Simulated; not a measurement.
Adsorption energy and surface dipole of Cl on the 1x1 (001) surface of TiAl3 (cut with top plane 2 Al), one in a 1x1 cell, started at the site 'bridge Al-Al (span 2.7 Å)', worked from the runs' numbers; total energies count from the potentials' own zero.

Level of theory: PBE (plane waves to 420 eV, PAW).

Slab: 11 atoms, 8.4 Å thick at the start under the adsorbate (thin: gaps and levels are the slab's own); k 8x8x1, smearing 0.1 eV, dipole-corrected; 4 atoms held, the rest relaxed; symmetry of the start imposed; no spin, no spin-orbit, no U, no dispersion correction. At the end it is bonded to 2 Al. In PBE it is, or lies within 0.03 eV of, the lowest of the starts that converged.

```tsv
quantity	value
slab with the adsorbate	-10381.788 eV
clean slab, same cell and mesh	-9300.237 eV
reference, ½ Cl2(g)	-1079.444 eV
area of the cell	14.79 Å²
change of the step from the bottom to the top vacuum level	0.323 eV
```

**Question.** What is the adsorption energy against this reference?

**Answer.** E(slab + adsorbate) − E(slab) − E(reference) = -2.11 eV, so in this state the adsorbate is more stable than in the reference, at a coverage of 6.76 a nm².

**Question.** What dipole does adsorption add to the slab along the outward normal (Helmholtz relation, ε₀ = 0.005526 e/(V·Å))?

**Answer.** p = −ε₀·A·ΔV = -0.026 e·Å = -0.13 D; its negative end points to the vacuum, which raises the vacuum level.
